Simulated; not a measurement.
```
CELL_PARAMETERS angstrom
      4.47139     0.00000     0.00000
      0.00000     4.47139     0.00000
      0.00000     0.00000     3.15347
ATOMIC_POSITIONS crystal
  Ir 0.50000 0.50000 0.50000
  Ir 0.00000 0.00000 0.00000
  O  0.69121 0.69121 0.00000
  O  0.30879 0.30879 0.00000
  O  0.80879 0.19121 0.50000
  O  0.19121 0.80879 0.50000
```

IrO2 (P4_2/mnm), PBEsol, DFPT electron-phonon coupling, linearised Boltzmann equation (plane waves, PAW, scalar-relativistic): the phonon-limited resistivity at 300 K is 7.00 μΩ·cm (x, the basal plane), 7.00 μΩ·cm (y, the basal plane), 11.3 μΩ·cm (z, c). Third figures are kept for the arithmetic.

Q: How anisotropic is it, and between which bounds lies a dense polycrystal with random grains and no boundary scattering?

A: Largest over smallest: 1.61. Upper bound, grains in series: (7.00 + 7.00 + 11.3)/3 = 8.4 μΩ·cm. Lower bound, grains side by side: 3/Σ(1/ρ) = 8.0 μΩ·cm. The best single-crystal direction lies 13 % under the lower bound.

Q: The current-weighted mean free path is 17.3 nm along x and 14.2 nm along z. How does ρ₀ℓ differ between these directions?

A: x: 7.00 × 17.3 = 12.1×10⁻¹⁶ Ω·m²; z: 11.3 × 14.2 = 16.0×10⁻¹⁶ Ω·m², a ratio of 1.33. The size effect in a wire also hangs on the velocities towards its walls, so the isotropic formulas don't carry over to this crystal.

A metal at this level (no band gap). Only scattering by harmonic phonons is included (no impurities, grain boundaries, electron-electron scattering or thermal expansion). Spin-orbit coupling is left out, which matters with elements this heavy. The run warned that the eigensolver left some states short of its tolerance. Halving the electron mesh (20x20x28) moves the resistivity by up to 2 % at 300 K, the mean free path by up to 2 %. Smearing 0.20 eV; phonons on a 3x3x4 q mesh, which this run doesn't test.
